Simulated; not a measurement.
MgPb2TeO6, element substitutions

Consider MgPb2TeO6 (space group Fm-3m, No. 225; a = 7.973 Å).

Each row replaces one element on all its sites; cell and atoms are relaxed.

Computed with PBEsol (plane waves to 420 eV, PAW, no SOC).

**Question.** Only one of these keeps a band gap. Which?
(A) Pb → C
(B) Pb → Ir
(C) Mg → Sr

**Answer.** C, Mg → Sr. Computed: Mg → Sr: 2.19 eV; Pb → Ir: zero; Pb → C: zero

Other magnetic orders, which the real material may have, were not ruled out. Spin-orbit coupling, missing from the scalar runs, can matter with Pb and Te. No phonon test of stability was made. All three substituted cells are hypothetical and were kept in the cubic Fm-3m structure. Pb → Ir was run ferromagnetic; Pb → C ended with small moments on C that cancel against others in the cell. No Hubbard U is applied, and correlation can decide whether such a compound is a metal.

The program is a first-principles code.
